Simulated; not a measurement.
# Effect of biaxial strain −1.76 %, plane normal [110], relaxed out of plane on ZnTe

The parent structure is ZnTe in the zinc blende structure (space group F-43m, No. 216; a = 6.179 Å). Axes: x, y, z lie along the cube axes.

Modification: compressive biaxial strain of 1.76 % in the plane normal to [110], as in epitaxy on a mismatched substrate; the out-of-plane cell vector and the atoms relax.

Calculations: PBE (PAW; 420 eV plane waves; scalar-relativistic without spin-orbit coupling), earlier PAW set. Γ-centred 9×9×9 mesh, Fermi–Dirac width 0.05 eV.

```csv
quantity,base,changed,shift
volume per atom,29.49 Å³,28.82 Å³,-0.67 Å³
space group,F-43m (No. 216),Imm2 (No. 44),–
shortest interatomic distance,5.056 bohr,5.001 bohr,-0.055 bohr
energy relative to the base (free energy F),0 meV/atom,+5.1 meV/atom,+5.1 meV/atom
"pressure (mean of the normal stresses, compression positive)",0.00 GPa,1.05 GPa,+1.045 GPa
band gap,1.07 eV,1.09 eV,+0.02 eV
gap character,direct at Γ,direct at Γ,–
electron mass (principal values),0.077 mₑ (at Γ),"0.079, 0.082, 0.086 mₑ (at Γ)",–
"valence-band top at Γ (three highest levels, from the VBM)","0.00, 0.00, 0.00 eV","0.00, -0.05, -0.18 eV",–
"valley order (the lowest conduction-band minima on the path, energy above the VBM, named in the base's zone)","Γ 1.07 eV; L along ⟨111⟩ 1.73 eV; a point along ⟨100⟩, about 0.9 Å⁻¹ from Γ 2.28 eV",Γ 1.09 eV; L along [1-11] 1.56 eV; L along [111] 1.81 eV; X along [001] 2.00 eV,–
out-of-plane strain,–,+1.26 %,–
ratio −ε⊥/ε∥,–,0.72,–
mean in-plane stress (compression positive),–,+1.6 GPa,–
```

Final structure (turned so that z lies along the plane normal):

```yaml
crystal:
  lattice:
    - [4.29244, 0.00000, 0.00000]
    - [0.00000, 6.07043, 0.00000]
    - [2.14622, 3.03522, 2.21230]
  atoms:
    - { symbol: Te, position: [0.50000, 0.25254, 0.00000] }
    - { symbol: Zn, position: [0.00000, 0.99746, 0.00000] }
```

With Te present, leaving out spin-orbit coupling can change the band edges. Effective masses come from finite differences of ±0.01 Å⁻¹. No phonon test of stability was made.
